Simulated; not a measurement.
TiC: energy against volume

TiC (rock salt, Fm-3m, 10.133 Å³/atom at rest, cube axes along x, y and z) under an equal strain ε along all three axes. r2SCAN in a plane-wave DFT program (PAW, default set), 500 eV, 23×23×23 Γ-centred mesh, Fermi-Dirac smearing 0.10 eV; ions are relaxed within the symmetry of each cell.

Here V stands for volume and E for E less E0.

| volume (Å³/atom) | E less E0 (meV/atom) | pressure (GPa) |
|---|---|---|
| 9.248 | ? | ? |
| 9.537 | 31.64 | 17.93 |
| 9.684 | 17.51 | 13.02 |
| 9.832 | 7.66 | 8.40 |
| 9.981 | 1.88 | 4.07 |
| 10.133 | 0.00 | 0.00 |
| 10.285 | 1.86 | -3.81 |
| 10.440 | 7.29 | -7.38 |
| 10.596 | 16.13 | -10.72 |
| 10.753 | 28.24 | -13.85 |

Q: Using the third-order Birch-Murnaghan form, a cubic in V^(-2/3), estimate the missing E at V = 9.248 from the other rows, showing the fit.

A: With u = V^(-2/3) - 0.214, the rows have u = 0.008361, 0.006105, 0.003891, 0.001717, -0.000446, -0.002555, -0.004653, -0.006713, -0.008736. Least squares gives E = 0.079 + 356.21·u + 409304·u² - 44053·u³. Residuals (row less fit): -0.004, 0.011, 0.001, -0.017, -0.002, 0.018, 0.002, -0.016, 0.006; standard error 0.015 (degrees of freedom: 5). Its minimum lies at u = -0.000435, so V0 = (0.213565)^(-3/2) = 10.13. There d²E/du² = 818700 and d³E/du³ = -264300, so B0 = (4/9) × 10.13^(-7/3) × 818700 × 0.160218 = 262 GPa (the last factor turns the table's units into GPa). At the withheld row, u = 0.012970, so E = 0.079 + 356.21 × 0.012970 + 409304 × 0.012970² - 44053 × 0.012970³ = 73.456 meV/atom. The calculation gives 73.43 meV/atom, 0.026 meV/atom below the prediction (0.0 % of the range of E in the table). The row lies outside the fitted rows, so this is an extrapolation. From the scatter of the fitted rows alone, a prediction at this place has a standard error of 0.071 meV/atom, so the miss is 0.4 times that.

In a metal these values are sensitive to mesh and smearing; energies are taken to zero smearing, stresses follow the free energy. Other structures, which can take over under pressure, weren't tried. Rows are the converged runs of the series near zero and its far end; series whose fitted rows scatter by over a few per cent of the range, as at a crossing or softening among them, aren't shown in this form.
